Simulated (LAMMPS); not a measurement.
Dislocations in CdTe (zinc blende), in cylinders with a held elastic rim. The core energy is what the logarithmic elastic law gives when carried in to a radius of one Burgers vector, and K is the energy factor of that law.

Method: classical force field (static), pair style sw, file CdTe.sw, run in LAMMPS.

```tsv
dislocation	core energy	K
1/2<110> 60° mixed, start split 0, period 4.6 Å, shaken	0.36 eV/Å	19.4 GPa
1/2<110> 60° mixed, start split 4, period 4.6 Å	0.33 eV/Å	19.4 GPa
1/2<110> screw, start split 0, period 4.6 Å, shaken	0.25 eV/Å	14.8 GPa
1/2<110> screw, start split 4, period 4.6 Å	0.34 eV/Å	14.8 GPa
```

Caution: potentials that reach first neighbours alone give the stacking fault next to no energy, so partial spacings and core energies hang on the start.

Caution: the species at the cores follow from the construction and aren't recorded.

Caution: a line period of one Burgers vector keeps the cores from the reconstructions that double the period.
